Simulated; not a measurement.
The starting structures come from a database of crystals and need not be the phases stable at ambient conditions.

Evanescent states of Sr2BBrN2 (R-3m, not sure to be the ambient phase, 6 atoms a cell, 22.1 Å³ an atom) along the normal of (110)

Computed with r2SCAN (plane waves, PAW).

No gap correction and no spin-orbit coupling.

Energies count from the valence-band top; κ is the least over a 6×4 mesh across the current.

```
E (eV)     κ (1/Å)  where
------  ----------  -----
0.07         0.205  off Γ
0.21         0.310  off Γ
0.35         0.338  off Γ
0.49         0.342      Γ
0.63         0.339      Γ
0.77    (withheld)      Γ
0.91    (withheld)      Γ
1.05    (withheld)      Γ
1.19    (withheld)      Γ
1.33         0.310      Γ
1.47    (withheld)      Γ
1.61    (withheld)      Γ
1.75    (withheld)      Γ
1.89    (withheld)      Γ
2.03    (withheld)      Γ
2.17         0.225      Γ
2.31         0.201      Γ
2.45         0.172      Γ
2.59         0.133      Γ
2.73         0.069      Γ
```

Problem. Fill in the missing entries.

Solution. 
- 0.77, κ (1/Å): 0.335
- 0.91, κ (1/Å): 0.330
- 1.05, κ (1/Å): 0.325
- 1.19, κ (1/Å): 0.318
- 1.47, κ (1/Å): 0.300
- 1.61, κ (1/Å): 0.289
- 1.75, κ (1/Å): 0.277
- 1.89, κ (1/Å): 0.262
- 2.03, κ (1/Å): 0.245
